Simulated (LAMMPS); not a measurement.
Atomistic model of a symmetric tilt boundary about [001] in Pt (fcc), boundary plane (320) of one grain on (3-20) of the other.

All values are model results, not measurements: classical force field (static), pair style meam, file library.meam (library.meam-Pt), run in LAMMPS.

Starting crystal:

```
Pt
1.0
    3.92000     0.00000     0.00000
    0.00000     3.92000     0.00000
    0.00000     0.00000     3.92000
Pt
4
Direct
  0.00000   0.00000   0.00000
  0.00000   0.50000   0.50000
  0.50000   0.00000   0.50000
  0.50000   0.50000   0.00000
```

What does the simulation give for the largest excess energy of an atom?

largest excess energy of an atom: 0.32 eV.

Caution: the potential MEAM library.meam-Pt is a first-neighbour MEAM set with a 4 Å cutoff, used here without a parameter file and away from the static properties it was fitted to. Caution: the lowest energy was reached by 1 of 62 starts, so a lower structure may have been missed.
